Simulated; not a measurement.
## SiO2: Tl on a Si site, symmetric start

The parent structure is a 12-atom supercell of SiO2 in the rutile structure (space group P4_2/mnm, No. 136; a = 4.185 Å, c = 2.669 Å) at its relaxed geometry.

Now apply this change: one Si atom is replaced by Tl, atoms relaxed at fixed cell.

All numbers come from r2SCAN, spin-orbit coupling left out. k-mesh 6×6×6 (Γ-centred); smearing 0.01 eV (Fermi–Dirac).

| quantity | base | changed | shift |
|---|---|---|---|
| pressure | 0.0 GPa | 64.3 GPa | +64.3 GPa |
| mean distance from the defect site to its nearest host atoms | 176 pm | 199 pm | +23 pm |

Final structure:

```
TlSi3O8
1.0
    4.18520     0.00000    -2.66883
    0.00000     4.18520    -2.66883
    0.00000     4.18520     2.66883
Tl Si O
1 3 8
Direct
  0.50000   0.75000   0.75000
  0.50000   0.25000   0.25000
  0.00000   0.00112   0.99888
  0.00000   0.49888   0.50112
  0.82484   0.75000   0.07484
  0.80917   0.25000   0.55917
  0.28688   0.25140   0.46172
  0.28688   0.67484   0.03828
  0.71312   0.82516   0.46172
  0.71312   0.24860   0.03828
  0.17516   0.75000   0.42516
  0.19083   0.25000   0.94083
```

Cost of the whole job for the changed cell (relaxation, final SCF and bands): around 6 core-minutes (rough).

Other magnetic orders, which the real material may have, were not ruled out. In so small a cell the defect repeats every few ångströms: this is an ordered compound, not a dilute defect. A case with no gap was solved on a k-mesh chosen for an insulator, which is coarse for it. The defect started on the symmetric site and kept its symmetry, so it may sit on a saddle. Seeded moments were not kept for Tl on a Si site. The defect cell is spin-polarised and ends with 0.0 μB.
